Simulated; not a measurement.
## WO3 (Pm-3m): band-edge transport data

Consider the following.

```yaml
crystal:
  lattice:
    - [3.82613, 0.00000, 0.00000]
    - [0.00000, 3.82613, 0.00000]
    - [0.00000, 0.00000, 3.82613]
  atoms:
    - { symbol: W, position: [0.00000, 0.00000, 0.00000] }
    - { symbol: O, position: [0.00000, 0.00000, 0.50000] }
    - { symbol: O, position: [0.50000, 0.00000, 0.00000] }
    - { symbol: O, position: [0.00000, 0.50000, 0.00000] }
```

The numbers are results of PBE with spin-orbit coupling, rigid bands (plane waves, PAW), not measurements. Condition of this run: functional PBE, cell relaxed with it. Geometry: cell and atoms relaxed with PBE.

```
Property                                                                                                                                                     Result
---------------------------------------------------------------------------------------------------------------------------------------  --------------------------
band gap                                                                                                                                                    0.44 eV
electron conductivity mass (300 K, dilute)                                                                                                                  0.28 mₑ
hole conductivity mass (300 K, dilute)                                                                                                                       2.1 mₑ
effective density of states N_c (300 K)                                                                                                                 7.9e18 cm⁻³
effective density of states N_v (300 K)                                                                                                                 7.1e20 cm⁻³
density-of-states mass, electrons                                                                                                                           0.46 mₑ
density-of-states mass, holes                                                                                                                                9.3 mₑ
Seebeck coefficient, n-type 1e19 cm⁻³, 300 K                                                                                                              -222 μV/K
best n-type power factor at 300 K for τ = 10 fs (best axis; densities from 1e16 to 1e21 cm⁻³ tried, whether or not they can be reached)  23 μW/(cm·K²) at 3e20 cm⁻³
Seebeck coefficient, p-type 1e19 cm⁻³, 300 K                                                                                                               572 μV/K
```

Rigid bands; masses and Seebeck coefficients take one relaxation time τ for all states and one kind of carrier; polarons and phonon drag are left out.

WO3 (Pm-3m) is not the form stable at room temperature and pressure; it is a metastable, high-pressure, high- or low-temperature or hypothetical form.
